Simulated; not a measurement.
An input (PBE, PAW, 420 eV (without spin-orbit coupling)):

Input:
```yaml
crystal:
  lattice:
    - [4.7116353451, 0, 0]
    - [2.3558176726, 4.0803959022, 0]
    - [2.3558176726, -1.3601319674, 3.8953305855]
  atoms:
    - { symbol: Sr, position: [0, 0, 0] }
    - { symbol: Te, position: [0, 0.5, 0.5] }
basis: { ecutwfc: 420, ecutrho_ratio: 4, xc_grid: 2, fft_grid_basis: typed }
kpoints: { mp_grid: { grid: [9, 9, 9] } }
hamiltonian:
  xc: pbe
  dispersion: none
  pseudopotentials: { kind: paw }
scf: { occupations: { method: fermi_dirac, width: 0.05 } }
relax: { f_tol: 0.005, max_steps: 50, cell: { stress_tol: 0.01, fix: [a, b, gamma] } }
output: { forces: true, stress: true }
checkpoint: { write: state.ck, write_every: 1000 }
```

Question: Which symmetry and how many k-points will the program report, and about how many plane waves at Γ?

Answer: Space group R-3m (ITA 166) with 12 operations, k-points 85 of 729, and 1459 plane waves at Γ.

Question: And the final pressure?

Answer: 0.31 GPa (compression positive).

The cells carry an imposed strain or load. Stability against distortions was not tested. The cell was made from SrTe in the rock salt structure (space group Fm-3m, No. 225) by this change: biaxial strain −0.83 %, plane normal [111], relaxed out of plane.
